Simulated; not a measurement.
Levels about the gap of amorphous Zr₆Si₁₆O₄₄ (66 atoms in a cell of 996 Å³, 2.84 g/cm³; zone centre alone, so wide bands show as single levels with stretches between that a denser mesh fills), at the geometry that PBE relaxed, where it gives 0.0 GPa on a denser mesh. The participation number counts the atoms over which a state spreads; weights are charges in smoothed Voronoi cells. The levels come from a single point, so bond lengths are those of that geometry. Method of the levels: PBE, scalar-relativistic without spin-orbit coupling. Sampling: the zone centre alone; Fermi-Dirac width 0.02 eV; no spin polarisation. At PBE the highest filled level spreads over about 10 atoms, mostly O, and the lowest empty one over about 5, with most of its weight on Zr.

The cell was made by melting and quenching with the CHGNet potential and then relaxed with DFT. O atoms were pushed apart under 1.9 Å during the dynamics, to hinder bonds among them. The hot cell started wider than the set density and was brought back towards it in steps. It is the lowest in DFT energy of 8 quenches. It is a model cell: composition and starting density were chosen by hand, and all elements were melted together. No dispersion term was used. Its density started from a set value of 3.13 and ended at 2.84 g/cm³. Cooling (nominally 91 K/ps over its main leg) ran many orders faster than in experiment, which tends to leave more defects and strain. One small periodic cell is one sample of the glass; other quenches scatter about these values. Volume and shape were free in the relaxation.

| E - E(highest filled), eV | filling | participation number | largest on | weight O | weight Zr | weight Si |
|---|---|---|---|---|---|---|
| -0.30 | filled | 24.9 | O, 2 neighbours | 0.96 | 0.02 | 0.03 |
| -0.29 | filled | 19.4 | O, 2 neighbours | 0.96 | 0.01 | 0.03 |
| -0.25 | filled | 17.6 | O, 2 neighbours | 0.96 | 0.01 | 0.03 |
| -0.20 | filled | 20.3 | O, 2 neighbours | 0.96 | 0.02 | 0.03 |
| -0.10 | filled | 16.3 | O, 2 neighbours | 0.96 | 0.01 | 0.02 |
| -0.09 | filled | 6.8 | O, 2 neighbours | 0.96 | 0.01 | 0.03 |
| 0.00 | filled | 9.7 | O, 2 neighbours | 0.97 | 0.01 | 0.02 |
| 4.32 | empty | 4.7 | Zr, 5 neighbours | 0.35 | 0.62 | 0.04 |
| 4.51 | empty | 3.8 | Zr, 5 neighbours | 0.37 | 0.61 | 0.02 |
| 4.76 | empty | 8.0 | Zr, 5 neighbours | 0.33 | 0.63 | 0.04 |
| 4.97 | empty | 6.1 | Zr, 4 neighbours | 0.32 | 0.65 | 0.03 |
| 5.02 | empty | 10.4 | Zr, 5 neighbours | 0.33 | 0.64 | 0.03 |
| 5.06 | empty | 6.3 | Zr, 4 neighbours | 0.35 | 0.61 | 0.04 |
| 5.10 | empty | 11.2 | Zr, 5 neighbours | 0.33 | 0.63 | 0.03 |

Most localised among these is the empty level at +4.51 eV, on a Zr atom, which has 5 neighbours (O 1.94 Å, O 1.97 Å, O 2.09 Å, O 2.14 Å, O 2.30 Å).
